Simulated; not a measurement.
The parent structure is GaN in the zinc blende structure (space group F-43m, No. 216).

```yaml
crystal:
  lattice:
    - [0.00000, 2.24904, 2.24904]
    - [2.24904, 0.00000, 2.24904]
    - [2.24904, 2.24904, 0.00000]
  atoms:
    - { symbol: Ga, position: [0.00000, 0.00000, 0.00000] }
    - { symbol: N, position: [0.25000, 0.25000, 0.25000] }
```

Cartesian axes are those of the cell as printed.

Computed with PBEsol, without spin-orbit coupling.

Base values:

- Band gap: 1.70 eV
- Electron mass: 0.15 mₑ (at Γ)

Perturbation: uniaxial strain ε_zz = +1.50 %, all other strain components held at zero; the atoms relax in the strained cell.

Estimate the effect on the band gap, stress and electron mass.

The band gap decreases by 0.12 eV to 1.58 eV; the stress (xx, yy, zz, yz, xz, xy; compression positive) comes out as (-2.09, -2.09, -4.01, 0.00, 0.00, 0.00) GPa; the electron mass is still 0.15 mₑ (at Γ).

Masses are band curvatures over ±0.01 Å⁻¹ around the edge. No phonon test of stability was made. This is not the structure that GaN has at room temperature and ambient pressure.
